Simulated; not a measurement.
Sn–O bond length (Å)

A. SnO (P4/nmm)
B. SnO2 (rutile, P4₂/mnm)

Computed with an electronic-structure code (plane waves, PAW), the program's default PAW set. Each column's cells are at rest at that level. Cells are local rest points, mostly with their start's symmetry. Atoms count as bonded under 1.18 times the sum of their covalent radii (1.35 for H and a metal); two metal atoms count in their first shell alone, and not where both have two or more other neighbours. Mean, with the range where bonds differ.

```csv
cell,PBE+D3(BJ),r2SCAN+D4 (own geometry)
A,2.241,…
B,2.080 (2.076 to 2.082),2.060 (2.053 to 2.063)
```

**Question.** Fill in the missing entries.

**Answer.** 
- A, r2SCAN+D4 (own geometry): 2.218

The program is an electronic-structure code.
